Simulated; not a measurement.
## Step by step: energy of the reaction between neutral defects in C (diamond, Fd-3m)

Subject: the energy of the reaction between neutral defects in C (diamond, Fd-3m). Reaction: 3/2 cell C → cell A + 1/2 cell B. Negative: the products are lower in energy.

A: a supercell of 216 sites of C (diamond, Fd-3m) with N on a C site (3 C at 1.48 Å); an odd number of electrons; spin state with PBE: parallel moments, net moment 1.0 μB a cell.

B: a supercell of 216 sites of C (diamond, Fd-3m) with N on a C site (1 C at 1.41 Å and 3 Si at 1.72 Å); three times Si on a C site (1 N at 1.72 Å and 3 C at 1.75 Å); the closest two of these centres are 1.7 Å apart, the farthest 2.5 Å; an odd number of electrons; spin state with PBE: net moment 1.0 μB a cell.

C: a supercell of 216 sites of C (diamond, Fd-3m) with N on a C site (2 C at 1.44 Å and 1 Si at 1.66 Å); Si on a C site (1 N at 1.66 Å and 3 C at 1.74 Å); the closest two of these centres are 1.7 Å apart; an odd number of electrons; spin state with PBE: parallel moments, net moment 1.0 μB a cell.

The program with PAW potentials; structures come from PBE relaxations, nuclei static, no net charge. The program runs with its PAW set soft_1. Larger cells are relaxed from a start prepared with the learned potential CHGNet, on a coarser mesh till forces fall under 0.03 eV/Å, which some starts already meet. A dispersion term (D3(BJ), or D4 for r2SCAN) was computed beside these levels and is taken off wherever the name lacks it. Spin states are those reached from the starting moments, not proven ground states. Cell B has symmetry R3m and got no random move, so less symmetric positions, which may lie lower, weren't tried.

Total energies of the cells in eV, at zero smearing width. They compare only within one column; the weights balance every element.

| cell | atoms | weight | PBE |
|---|---|---|---|
| A: C:N_C | 216 | +1 | -54303.64442 |
| B: C:N_C + 3 Si_C | 216 | +1/2 | -55449.09713 |
| C: C:N_C + Si_C | 216 | −3/2 | -54685.56114 |

PBE: (-54303.64442) + 1/2 × (-55449.09713) − 3/2 × (-54685.56114) = 0.149 eV.

What follows from the PBE value: Per mole of the reaction as written, 0.149 eV × 96.485 = 14.4 kJ.
